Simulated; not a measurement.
Start of a relaxation of zinc blende CdTe, (111) cell, strained to CdSe (held in plane at the lattice of CdSe):

```yaml
crystal:
  lattice:
    - [4.38128, 0.00000, 0.00000]
    - [-2.19064, 3.79430, 0.00000]
    - [0.00000, 0.00000, 11.93612]
  atoms:
    - { symbol: Cd, position: [0.00000, 0.00000, 0.00000] }
    - { symbol: Te, position: [0.00000, 0.00000, 0.25000] }
    - { symbol: Cd, position: [0.33333, 0.66667, 0.33333] }
    - { symbol: Te, position: [0.33333, 0.66667, 0.58333] }
    - { symbol: Cd, position: [0.66667, 0.33333, 0.66667] }
    - { symbol: Te, position: [0.66667, 0.33333, 0.91667] }
```

Computed with PBE (plane waves to 420 eV, PAW). Scalar-relativistic, without spin–orbit coupling. Its k-point mesh 9×9×3, Fermi–Dirac width 0.01 eV.

Held fixed: cell quantities a, b, angles; free forces relaxed under 0.01 eV/Å.

Q: What does it relax into, and how much energy is released?

A: The energy falls by 0.202 eV, and the end has space group R3m, which the start had and the run cannot lower.

```yaml
crystal:
  lattice:
    - [4.38128, 0.00000, 0.00000]
    - [-2.19064, 3.79430, 0.00000]
    - [0.00000, 0.00000, 12.05192]
  atoms:
    - { symbol: Cd, position: [0.00000, 0.00000, 0.00769] }
    - { symbol: Te, position: [0.00000, 0.00000, 0.24231] }
    - { symbol: Cd, position: [0.33333, 0.66667, 0.34103] }
    - { symbol: Te, position: [0.33333, 0.66667, 0.57564] }
    - { symbol: Cd, position: [0.66667, 0.33333, 0.67436] }
    - { symbol: Te, position: [0.66667, 0.33333, 0.90897] }
```
